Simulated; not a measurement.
The parent structure is Sr2SnO4 (space group I4/mmm, No. 139).

```cif
data_O4SnSr2
_chemical_formula_sum 'Sr2 Sn1 O4'
_space_group_name_H-M_alt 'P 1'
_space_group_IT_number 1
_cell_length_a 6.88687
_cell_length_b 6.88687
_cell_length_c 6.88687
_cell_angle_alpha 145.723
_cell_angle_beta 145.723
_cell_angle_gamma 49.259
loop_
_space_group_symop_operation_xyz
  'x, y, z'
loop_
_atom_site_label
_atom_site_type_symbol
_atom_site_fract_x
_atom_site_fract_y
_atom_site_fract_z
_atom_site_occupancy
Sr1 Sr 0.64602 0.64602 0.00000 1
Sr2 Sr 0.35398 0.35398 0.00000 1
Sn1 Sn 0.00000 0.00000 0.00000 1
O1 O 0.83542 0.83542 0.00000 1
O2 O 0.16458 0.16458 0.00000 1
O3 O 0.50000 0.00000 0.50000 1
O4 O 0.00000 0.50000 0.50000 1
```

Computed with PBEsol (PAW, no spin-orbit coupling).

For the base:

The smallest direct gap comes out as 3.25 eV and the band gap is 2.86 eV. The gap character is indirect, X → Γ.

Now apply this change: cell and atoms relaxed at a pressure of 100 GPa.

**Question.** Estimate the effect on the smallest direct gap, band gap and gap character.

**Answer.** The smallest direct gap increases by 1.83 eV, from 3.25 eV to 5.08 eV; the band gap rises by 1.18 eV (2.86 eV → 4.04 eV); the gap character becomes indirect, P → M (base: indirect, X → Γ).

Load acts through the strain it causes; cell and atoms are relaxed under it. No phonon test of stability was made. No other phases were tried under pressure.
